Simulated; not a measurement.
We look at the energy of the reaction as written. Reaction: 4 cell B + 1/2 H2 (gas) → cell A. A negative value means that the right-hand side lies lower.

Cell A: a slab of Mo (bcc, Im-3m) cut along (110), 33 atoms, oblique cell of 6.32 × 5.48 Å (28.3 Å²), symmetry Cm, 16.6 Å thick under 16 Å of vacuum, in-plane vectors held at the crystal's; planes from bottom to top: Mo4 × 8 | H; added, foreign or displaced atoms, above the top plane: H bound to 3 Mo at 1.95–2.03 Å; spin state with PBE: run without spin, k-point mesh 7×8×1.
```yaml
crystal:
  lattice:
    - [6.32217, 0.00000, 0.00000]
    - [3.16109, 4.47045, 0.00000]
    - [0.00000, 0.00000, 32.47384]
  atoms:
    - { symbol: Mo, position: [0.75018, 0.49966, 0.24885] }
    - { symbol: Mo, position: [0.25021, 0.49966, 0.24886] }
    - { symbol: Mo, position: [0.75020, 0.99970, 0.24882] }
    - { symbol: Mo, position: [0.25022, 0.99967, 0.24883] }
    - { symbol: Mo, position: [0.00019, 0.99966, 0.31449] }
    - { symbol: Mo, position: [0.50021, 0.99966, 0.31449] }
    - { symbol: Mo, position: [0.00018, 0.49970, 0.31445] }
    - { symbol: Mo, position: [0.50022, 0.49962, 0.31445] }
    - { symbol: Mo, position: [0.75017, 0.49967, 0.38374] }
    - { symbol: Mo, position: [0.25025, 0.49963, 0.38374] }
    - { symbol: Mo, position: [0.75022, 0.99966, 0.38368] }
    - { symbol: Mo, position: [0.25022, 0.99966, 0.38368] }
    - { symbol: Mo, position: [0.00019, 0.99966, 0.45261] }
    - { symbol: Mo, position: [0.50018, 0.99972, 0.45262] }
    - { symbol: Mo, position: [0.00011, 0.49984, 0.45256] }
    - { symbol: Mo, position: [0.50026, 0.49955, 0.45256] }
    - { symbol: Mo, position: [0.75012, 0.49979, 0.52149] }
    - { symbol: Mo, position: [0.25005, 0.49986, 0.52149] }
    - { symbol: Mo, position: [0.75008, 0.99988, 0.52151] }
    - { symbol: Mo, position: [0.25011, 0.99981, 0.52144] }
    - { symbol: Mo, position: [0.99978, 0.00013, 0.59036] }
    - { symbol: Mo, position: [0.50020, 0.99991, 0.59035] }
    - { symbol: Mo, position: [0.00024, 0.49966, 0.59029] }
    - { symbol: Mo, position: [0.50002, 0.50006, 0.59034] }
    - { symbol: Mo, position: [0.75048, 0.49973, 0.65971] }
    - { symbol: Mo, position: [0.24983, 0.49963, 0.65967] }
    - { symbol: Mo, position: [0.75082, 0.99840, 0.65912] }
    - { symbol: Mo, position: [0.24984, 0.00023, 0.65961] }
    - { symbol: Mo, position: [0.00086, 0.99455, 0.72622] }
    - { symbol: Mo, position: [0.50346, 0.99467, 0.72621] }
    - { symbol: Mo, position: [0.99731, 0.50560, 0.72587] }
    - { symbol: Mo, position: [0.50255, 0.49586, 0.72487] }
    - { symbol: H, position: [0.17854, 0.14249, 0.75906] }
```

Cell B: a slab of Mo (bcc, Im-3m) cut along (110), 8 atoms, oblique cell of 3.16 × 2.74 Å (7.1 Å²), symmetry Cmme, 15.5 Å thick under 16 Å of vacuum, in-plane vectors held at the crystal's; planes from bottom to top: Mo × 8; all atoms within 0.5 Å of the crystal's sites, so no reconstruction; spin state with PBE: run without spin, k-point mesh 18×21×1.
```xyz
8
Lattice="3.1611 0.0000 0.0000 1.5805 2.2352 0.0000 0.0000 0.0000 31.6466" Properties=species:S:1:pos:R:3 pbc="T T T"
Mo     1.5805     0.0000     8.0886
Mo     0.0000     0.0000    10.2212
Mo     1.5805     0.0000    12.4691
Mo     0.0000     0.0000    14.7052
Mo     1.5805     0.0000    16.9414
Mo     0.0000     0.0000    19.1775
Mo     1.5805     0.0000    21.4253
Mo     0.0000     0.0000    23.5580
```

Reference: an isolated H2 molecule (singlet) in a box of 11 × 11 × 13 Å.

Computed with an electronic-structure code (plane waves, PAW), the program's default PAW set, cutoff 420 eV, 500 eV for r2SCAN. The structures are at rest with PBE, within the held lattices; other levels are single points on them. Neutral cells; Fermi-Dirac smearing of at most 0.10 eV in the solids, energies taken to zero width. The lattices are those relaxed with PBE, so at other levels the solids can be strained, which adds to the spread. Larger cells are relaxed from a start prepared with the learned potential CHGNet, on a coarser mesh till forces fall under 0.03 eV/Å, which some starts already meet. A dispersion term (D3(BJ), or D4 for r2SCAN) was computed beside these levels and is taken off wherever the name lacks it. No zero-point or thermal terms. Cells are local rest points, mostly with their start's symmetry. No correction for cell size. The cells' k-point meshes differ in density, so the last digit is unsettled. Cell A has symmetry Cm and got no random move, so less symmetric positions, which may lie lower, weren't tried.

**Question.** Give the value at the level r2SCAN.

**Answer.** -0.80 eV, for 4 cell B + 1/2 H2 (gas) → cell A.

**Question.** How does the value move with the functional?

**Answer.** 
```
Method  value (eV)  less r2SCAN
------  ----------  -----------
PBE          -0.74         0.06
```

The levels span only 0.06 eV, too little to tell them apart.

The program is an electronic-structure code.
